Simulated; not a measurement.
System: interstitial H in spinel MgAl2O4 with all lengths changed by -1 % (charge state +1). Method: PBE, PAW (plane waves to 420 eV).

56-site cell at the strained lattice (strain from the relaxed PBE one, atoms relaxed), a 2×2×2 k-point mesh shifted by half a step, smearing 0.01 eV, spin-restricted, no finite-size correction. Static, classical nuclei. The charge state is imposed; whether it is stable for some Fermi level was not computed. Sites that were not tried may lie lower.

The step: H moves alone to another site (a rearrangement that moves the defect's centre by under 1 Å); the atom moves 0.66 Å along (-0.06, 0.01, -0.06) of the unit cell; the moving atom starts with neighbours Al at 1.97; Mg at 2.09; O at 1.00, O at 1.77 Å and ends with Al at 1.97; Mg at 2.09; O at 1.00, O at 1.77 Å. On the band's own sampling the forward barrier is 0.24 eV. Harmonic modes of the moving H atom alone, all others held, come from finite differences of 0.015 Å. The saddle point's order was not checked, and it lies on a symmetry element of the cell, where a band can be held.

Task: Which three frequencies does the atom have at the start and at the saddle point?

Result: start 22.7, 35.6, 91.2 THz; saddle point 23.5i, 35.5 and 51.2 THz.

Task: What attempt frequency and zero-point change of the barrier follow from these modes alone, and what classical rate at 1000 K?

Result: ν = (22.7 × 35.6 × 91.2) / (35.5 × 51.2) ≈ 41 THz. The zero-point energy changes the barrier by h/2 × (86.7 − 149.6) THz = -0.130 eV. The classical rate is ν exp(−0.24/0.0862) ≈ 3e12 s⁻¹. One atom's modes give a rough prefactor, not that of the whole cell.
